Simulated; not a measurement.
Consider TlBr in the CsCl type structure (space group Pm-3m, No. 221; a = 3.840 Å).

Structures relaxed with LDA, scalar-relativistic without spin-orbit coupling.

Base:

Simulated powder pattern, Cu Kα1, λ = 1.54056 Å (kinematic, ideal powder, no thermal factors, no anomalous dispersion; the 8 strongest lines at most, above 2 %, up to 2θ = 90°):

```csv
2θ (°),I/Imax (%),hkl
23.15,21,(100)
32.96,100,(110)
40.67,7.0,(111)
47.31,18,(200)
53.31,9.9,(210)
58.87,39,(211)
69.14,12,(220)
78.75,17,(310)
```

After one change:

Simulated powder pattern, Cu Kα1, λ = 1.54056 Å (kinematic, ideal powder, no thermal factors, no anomalous dispersion; the 8 strongest lines at most, above 2 %, up to 2θ = 90°):

```tsv
2θ (°)	I/Imax (%)
26.19	22
37.37	100
46.20	6.9
53.88	18
60.87	9.5
67.41	36
79.69	12
85.62	4.9
```

Task: Which change produced these results?
A. pressure 30 GPa
B. pressure 9 GPa
C. pressure 0.9 GPa
D. pressure −1 GPa

Result: A, pressure 30 GPa. Its volume per atom is 19.66 Å³ against 28.30 Å³, and its space group is Pm-3m (No. 221).

The mesh was chosen for an insulator and is coarse for the gapless case. Load acts through the strain it causes; cell and atoms are relaxed under it. Stability against distortions was not tested. Competing high-pressure phases were not computed. The final runs are not spin-polarised.
